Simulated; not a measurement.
## BN: response to strain

Base system: BN in the h-BN type structure (space group P6_3/mmc, No. 194; layered, stacked along the Cartesian z axis).

```yaml
crystal:
  lattice:
    - [2.50580, 0.00000, 0.00000]
    - [-1.25290, 2.17009, 0.00000]
    - [0.00000, 0.00000, 6.61621]
  atoms:
    - { symbol: B, position: [0.33333, 0.66667, 0.25000] }
    - { symbol: B, position: [0.66667, 0.33333, 0.75000] }
    - { symbol: N, position: [0.33333, 0.66667, 0.75000] }
    - { symbol: N, position: [0.66667, 0.33333, 0.25000] }
```

Cartesian axes are those of the cell as printed.

Strains are applied to the cell and any free atomic positions relax; under biaxial strain the out-of-plane vector relaxes too; under stress the whole cell relaxes.

Levels (PAW, earlier PAW set): PBE-D3(BJ) (420 eV, without spin-orbit coupling); r2SCAN (500 eV, scalar-relativistic without spin-orbit coupling); HSE06 (420 eV, without spin-orbit coupling); PBE+SOC (420 eV, spin-orbit coupling included).

Band gaps by level, all at the geometries relaxed with PBE-D3(BJ):

```json
[
 {"case": "base", "PBE-D3(BJ)": "4.24 eV", "r2SCAN": "4.79 eV", "HSE06": "5.53 eV", "PBE+SOC": "4.24 eV"},
 {"case": "biaxial strain −1.11 %, plane normal [001], relaxed out of plane", "PBE-D3(BJ)": "4.28 eV", "r2SCAN": "4.83 eV", "HSE06": "5.58 eV", "PBE+SOC": "4.28 eV"},
 {"case": "biaxial strain +4.03 %, plane normal [001], relaxed out of plane", "PBE-D3(BJ)": "4.02 eV", "r2SCAN": "4.57 eV", "HSE06": "5.33 eV", "PBE+SOC": "4.02 eV"},
 {"case": "uniaxial strain ε_yy = −5.33 %", "PBE-D3(BJ)": "4.19 eV", "r2SCAN": "…", "HSE06": "5.48 eV", "PBE+SOC": "4.19 eV"},
 {"case": "tensor shear ε_xz = −0.67 %", "PBE-D3(BJ)": "4.24 eV", "r2SCAN": "4.79 eV", "HSE06": "5.53 eV", "PBE+SOC": "4.24 eV"},
 {"case": "uniaxial stress, 5 GPa compression along x", "PBE-D3(BJ)": "4.22 eV", "r2SCAN": "…", "HSE06": "…", "PBE+SOC": "4.22 eV"}
]
```

Task: Complete the table.

Result: 
- uniaxial strain ε_yy = −5.33 %, r2SCAN: 4.73 eV
- uniaxial stress, 5 GPa compression along x, r2SCAN: 4.77 eV
- uniaxial stress, 5 GPa compression along x, HSE06: 5.51 eV

Single points use the geometry relaxed with PBE-D3(BJ). HSE06 gaps are upper bounds (no full band path). The spin-orbit shifts are approximate. Beyond what the load breaks, stability against distortions was not tested.
